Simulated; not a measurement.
The reference is ZnSiP$_{2}$ in the chalcopyrite structure (space group I-42d, No. 122).

```xyz
8
Lattice="-2.7093 2.7093 5.2697 2.7093 -2.7093 5.2697 2.7093 2.7093 -5.2697" Properties=species:S:1:pos:R:3 pbc="T T T"
Zn     0.0000     2.7093     2.6349
Zn     0.0000     0.0000     0.0000
Si     2.7093     0.0000     2.6349
Si     0.0000     0.0000     5.2697
P      1.3547     1.4484    -1.3174
P      1.3547     1.2610     3.9523
P      3.9703     1.3547     1.3174
P     -1.2610     1.3547     6.5871
```

Cartesian axes are those of the cell as printed.

All numbers come from DFT with PBE, PAW potentials and a 420 eV plane-wave cutoff, no SOC.

Strains are applied to the cell and any free atomic positions relax; under biaxial strain the out-of-plane vector relaxes too.

One change was made to it. Results:

| quantity | base | after |
|---|---|---|
| energy relative to the base (free energy F) | 0 meV/atom | +13 meV/atom |
| band gap | 1.36 eV | 1.47 eV |
| valence-band top at Γ (three highest levels, from the VBM) | 0.00, -0.13, -0.13 eV | 0.00, -0.12, -0.12 eV |
| pressure (mean of the normal stresses, compression positive) | 0.00 GPa | -3.82 GPa |

Q: Which change produced these results?
A) tensor shear ε_xz = +0.98 %
B) biaxial strain +0.54 %, plane normal [001], relaxed out of plane
C) isotropic strain +1.71 %
D) biaxial strain −3.69 %, plane normal [001], relaxed out of plane

A: C, isotropic strain +1.71 %. For comparison, the band gap in the other runs: biaxial strain +0.54 %, plane normal [001], relaxed out of plane gives 1.30 eV; biaxial strain −3.69 %, plane normal [001], relaxed out of plane gives 1.21 eV; tensor shear ε_xz = +0.98 % gives 1.32 eV.

Stability against distortions was not tested.
